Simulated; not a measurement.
zinc blende ZnS; conventional cell a = b = c = 5.357 Å, α = β = γ = 90.00°.

Another polymorph of this substance is known too; which is more stable was not tested here. Dynamical quadrupoles are not included in the interpolation of the phonons between the solved wave vectors.

Question: What linear thermal expansion coefficient does quasi-harmonic approximation on PBEsol give at 200 K, and what isobaric heat capacity per mole of formula units and Grüneisen parameter?

Answer: α = 5.7 × 10⁻⁶ K⁻¹; C_P = 40.3 J/(mol K); γ = 0.76. Whether this phase is the stable one at each condition was not tested.

The PAW data sets were generated under PBE and serve the other functionals too.
